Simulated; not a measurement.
**Pressure series in TiAl**

Take TiAl (space group P4/mmm, No. 123; a = 2.813 Å, c = 4.058 Å) as the base.

Cell and atoms are relaxed at each pressure.

The values are results of r2SCAN, no SOC, not measurements.

Notes on the quantities. enthalpy: H = E + PV relative to the base's energy.

| change | shortest interatomic distance | density | enthalpy |
|---|---|---|---|
| base | 2.813 Å | 3.87 g/cm³ | – |
| pressure −2 GPa | 2.829 Å | 3.80 g/cm³ | -0.20 eV/atom |
| pressure −1 GPa | ___ | ___ | -0.10 eV/atom |
| pressure 0.9 GPa | 2.806 Å | 3.90 g/cm³ | +0.09 eV/atom |
| pressure 2.1 GPa | 2.798 Å | 3.94 g/cm³ | +0.21 eV/atom |
| pressure 4.5 GPa | 2.781 Å | 4.01 g/cm³ | +0.44 eV/atom |
| pressure 9 GPa | 2.753 Å | 4.13 g/cm³ | +0.87 eV/atom |
| pressure 15 GPa | 2.719 Å | 4.29 g/cm³ | +1.42 eV/atom |
| pressure 22.5 GPa | 2.683 Å | 4.46 g/cm³ | +2.09 eV/atom |
| pressure 30 GPa | 2.651 Å | 4.62 g/cm³ | +2.73 eV/atom |

Some entries are withheld; estimate them.


- pressure −1 GPa, shortest interatomic distance: 2.821 Å
- pressure −1 GPa, density: 3.84 g/cm³

Load acts through the strain it causes; cell and atoms are relaxed under it. Stability against distortions was not tested. No other phases were tried under pressure. All final runs are without spin polarisation.
